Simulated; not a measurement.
## A computed series for HfC: response to strain

The reference is HfC in the rock salt structure (space group Fm-3m, No. 225; a = 4.651 Å; relaxed with 0.1 eV smearing). Axes: x, y, z lie along the cube axes.

Strains are applied to the cell and any free atomic positions relax; under biaxial strain the out-of-plane vector relaxes too.

Calculations: PBE, spin-orbit coupling left out.

Notes on the quantities. energy relative to the base: free energy F.

| biaxial strain, plane normal [001], relaxed out of plane (%) | energy relative to the base (meV/atom) |
|---|---|
| -3 | 43.9 |
| -2.5 | 30.0 |
| -2 | ? |
| -1.5 | 10.4 |
| -1 | 4.6 |
| -0.5 | 1.1 |
| 0 | 0.0 |

Question: Fit ΔE = Aε² + Bε³ (ε in %) to the rows shown and predict the withheld row.

Answer: Least squares on the printed values gives A = 4.40 and B = -0.16 meV/atom (largest residual 0.0 meV/atom); this predicts 18.9 meV/atom, and the run gives 18.8 meV/atom, in agreement.

Stability against distortions was not tested. All final runs are without spin polarisation.
